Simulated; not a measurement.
Consider a 40-atom cell of (Ba,Sr)TiO3 started in the tetragonal polar perovskite structure, site fractions Ba 0.125, Sr 0.875, short-range order -0.14 in the first shell of the mixed sites (0 is random, a negative value favours unlike neighbours), space group C2 at the end. Its start:

```xyz
40
Lattice="0.0000 0.0000 8.1143 3.9331 7.8658 0.0000 -7.8671 0.0004 4.0571" Properties=species:S:1:pos:R:3 pbc="T T T"
Ti    -1.9526     1.9800     6.3286
Ti    -1.9590     1.9734     2.3028
Ti    -1.9813     5.8862     6.3286
Ti    -1.9750     5.8928    10.4171
Ti    -5.9136     1.9820     6.3327
Ti    -5.9079     1.9716    10.4120
Ti     1.9796     5.8842     6.3327
Ti     1.9739     5.8946     2.2978
Sr    -3.9335     0.0002     4.3228
Ba    -3.9335     0.0002     8.3202
Sr    -3.9425     3.9285     4.3231
Sr    -3.9260     3.9338     8.3844
Sr     0.0040     0.0007     0.2681
Sr    -0.0040    -0.0007     4.3252
Sr     0.0086     3.9377     4.3231
Sr    -0.0080     3.9324     8.3844
O     -3.9352     1.9744     6.1462
O     -3.9331     1.9848    10.2776
O     -3.9357     5.8817     6.1687
O     -3.9312     5.8821    10.2166
O     -0.0028     1.9841     2.1024
O      0.0017     1.9845     6.1687
O      0.0013     5.8918     6.1462
O     -0.0008     5.8814     2.1633
O     -1.9420     0.0007     6.1631
O     -1.9299    -0.0003     2.1438
O     -1.9670     3.9331     6.1312
O     -1.9670     3.9331    10.2521
O     -5.9251    -0.0002     6.1631
O     -5.9372     0.0007    10.2581
O      1.9670     3.9301     6.1644
O      1.9661     3.9357     2.1072
O     -1.9437     2.0192     8.1840
O     -1.9395     1.9615     4.1446
O     -1.9903     5.8470     8.1840
O     -1.9945     5.9047     4.1446
O     -5.9300     2.0012     8.1852
O     -5.9250     1.9800     4.1417
O      1.9961     5.8650     8.1852
O      1.9910     5.8862     4.1417
```

The numbers are results of PBE (plane waves to 420 eV, PAW), not measurements. No spin–orbit coupling; the runs are not spin-polarised; PBE gaps are too small against experiment. Its k-point mesh 3×3×3, Fermi–Dirac width 0.01 eV.

Predict the alloy's volume, bond lengths and gap.


- volume per atom: 12.42 Å³
- O–Sr bonds: 2.799 Å on average, from 2.677 to 2.937 (84)
- Sr–Ti distances (neighbouring cations, not bonds): 3.428 Å on average, from 3.414 to 3.445 (56)
- O–Ti bonds: 1.984 Å on average, from 1.840 to 2.187 (48)
- Ba–O bonds: 2.836 Å on average, from 2.787 to 2.902 (12)
- structure type: still a perovskite by its oxygen neighbours, 6 per Ti and 12 per Sr or Ba on average
- PBE gap over the mesh and listed points off it: 1.88 eV
